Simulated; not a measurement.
A set of related cells and their work function (top / bottom face where they differ).

Cell A: a slab of Al2Cu (I4/mcm) cut along (110), 18 atoms, oblique cell of 4.93 × 4.88 Å (20.9 Å²), symmetry Cmm2 within 0.02 Å, 11.2 Å thick under 16 Å of vacuum, in-plane vectors held at the crystal's; planes from bottom to top: (Al2 | Al | Cu2 | Al) × 3; all atoms within 0.5 Å of the crystal's sites, in a cell too small to show a reconstruction; spin state with PBE: run without spin, k-point mesh 11×11×1.
```
Al2Cu
1.0
    4.92868     0.00000     0.00000
   -2.41264     4.23809     0.00000
    0.00000     0.00000    27.49105
Al Cu
12 6
Direct
  0.29164   0.14582   0.29188
  0.93797   0.46899   0.29188
  0.61481   0.30740   0.39671
  0.61481   0.80740   0.33832
  0.29880   0.64940   0.44833
  0.93081   0.96541   0.44833
  0.61481   0.80740   0.55461
  0.61481   0.30740   0.49640
  0.29254   0.14627   0.60260
  0.93707   0.46853   0.60260
  0.61481   0.30740   0.69792
  0.61481   0.80740   0.65468
  0.11481   0.30740   0.37114
  0.11481   0.80740   0.37114
  0.11481   0.80740   0.52536
  0.11481   0.30740   0.52536
  0.11481   0.30740   0.68008
  0.11481   0.80740   0.68008
```

Cell B: a slab of Al2Cu (I4/mcm) cut along (110), 19 atoms, oblique cell of 4.93 × 4.88 Å (20.9 Å²), symmetry Cmm2 within 0.02 Å, 13.7 Å thick under 16 Å of vacuum, in-plane vectors held at the crystal's; planes from bottom to top: Al2 | Al | Cu2 | Al | Al2 | Al | Cu2 | Al | Al2 | Al | Cu2 | Al | Cl; added, foreign or displaced atoms, above the top plane: Cl bound to 1 Al at 2.12 Å; spin state with PBE: run without spin, k-point mesh 11×11×1.
```xyz
19
Lattice="4.9287 0.0000 0.0000 -2.4126 4.2381 0.0000 0.0000 0.0000 29.7129" Properties=species:S:1:pos:R:3 pbc="T T T"
Al     1.0855     0.6179     7.9806
Al     3.4916     1.9877     7.9806
Al     2.2885     1.3028    10.8834
Al     1.0822     3.4218     9.2936
Al    -0.0921     2.7533    12.2898
Al     2.2565     4.0904    12.2898
Al     1.0822     3.4218    15.2842
Al     2.2885     1.3028    13.6306
Al     1.1041     0.6286    16.5527
Al     3.4729     1.9771    16.5527
Al     2.2885     1.3028    19.5514
Al     1.0822     3.4218    18.1067
Cu    -0.1758     1.3028    10.1620
Cu    -1.3821     3.4218    10.1620
Cu    -1.3821     3.4218    14.4138
Cu    -0.1758     1.3028    14.4138
Cu    -0.1758     1.3028    18.6476
Cu    -1.3821     3.4218    18.6476
Cl     2.2885     1.3028    21.6681
```

Plane-wave PAW calculations with the program, its PAW set soft_1, cutoff 420 eV, 500 eV for r2SCAN. The structures are at rest with PBE, within the held lattices; other levels are single points on them. Neutral cells; Fermi-Dirac smearing of at most 0.10 eV in the solids, energies taken to zero width. The lattices are those relaxed with PBE, so at other levels the solids can be strained, which adds to the spread. Cells are local rest points, mostly with their start's symmetry. No Hubbard U is applied. Values are for these cell sizes. A dispersion term ran beside these levels; it doesn't touch the electrons. Vacuum level less Fermi level; the slabs are metallic.

Problem. Predict the work function (top / bottom face where they differ) (eV) of each cell with r2SCAN.

Solution. 
| system | r2SCAN |
|---|---|
| A | 4.41 / 4.48 |
| B | 6.54 / 4.49 |

With r2SCAN the top face's value of B exceeds that of A by 2.13 eV.

Problem. And at the other levels?

Solution. 
| system | PBE |
|---|---|
| A | 4.31 / 4.38 |
| B | 6.37 / 4.39 |

With PBE the top face's value of B exceeds that of A by 2.06 eV.
